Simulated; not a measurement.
Consider MgSe in the rock salt structure (space group Fm-3m, No. 225; a = 5.473 Å).

One thing is altered: every lattice vector is stretched by 2.22 %; the atoms relax in the strained cell.

Levels (PAW, earlier PAW set): r2SCAN (500 eV, spin-orbit coupling left out); HSE06 (420 eV, spin-orbit coupling left out); HSE06+SOC (420 eV, noncollinear with spin-orbit coupling).

One geometry, relaxed with r2SCAN, under each level:

The valence-band top lists the three highest levels at Γ (Kramers pairs under SOC), from the VBM.

```json
[
 {"level": "r2SCAN", "band gap": "2.37 eV", "lowest conduction level above the VBM at special points": "X 2.37 eV; Γ 2.99 eV; U 3.60 eV", "valence-band top at Γ": "0.00, 0.00, 0.00 eV"},
 {"level": "HSE06", "band gap": "(withheld)", "lowest conduction level above the VBM at special points": "(withheld)", "valence-band top at Γ": "–"},
 {"level": "HSE06+SOC", "band gap": "2.38 eV", "lowest conduction level above the VBM at special points": "X 2.38 eV; Γ 2.92 eV; U 3.68 eV", "valence-band top at Γ": "0.00, 0.00, -0.45 eV"}
]
```

Give the withheld HSE06 results.


- HSE06, band gap: 2.52 eV
- HSE06, lowest conduction level above the VBM at special points: X 2.52 eV; Γ 3.06 eV; U 3.82 eV

Single points use the geometry relaxed with r2SCAN. The hybrid gap comes from the SCF mesh plus the semilocal run's edge points and a few special points and is an upper bound. Differences between runs with and without spin-orbit coupling are approximate. No phonon test of stability was made.
